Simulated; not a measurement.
A stack in vacuum: Ag-slab (2×2) on ZrB2(0001), Zr-ended-slab (√3×√3), started at antiparallel, no shift (layers strained to one cell); the local minimum reached from a spacing of 2.9 Å, and another start can end elsewhere.

Level of theory: PBE+D3(BJ) (plane waves to 420 eV, PAW). Spin–orbit coupling is left out. Its k-point mesh 7×7×1, Fermi–Dirac width 0.05 eV. A dipole correction is on.

Question: Predict its spacing and binding.

Answer: 
| Property | Result |
|---|---|
| gap between facing atomic planes | 2.48 Å |
| step of the vacuum level across the stack (top less bottom) | +0.16 eV |
| in-plane strain of Ag-slab against the same thin slab relaxed alone | -5.1 % |
| interaction energy of the frozen layers | -228.6 meV/Å² |
| interaction energy without the D3 term at this geometry | -149.4 meV/Å² |
| work functions of the lower and upper faces | 4.52 and 4.68 eV |
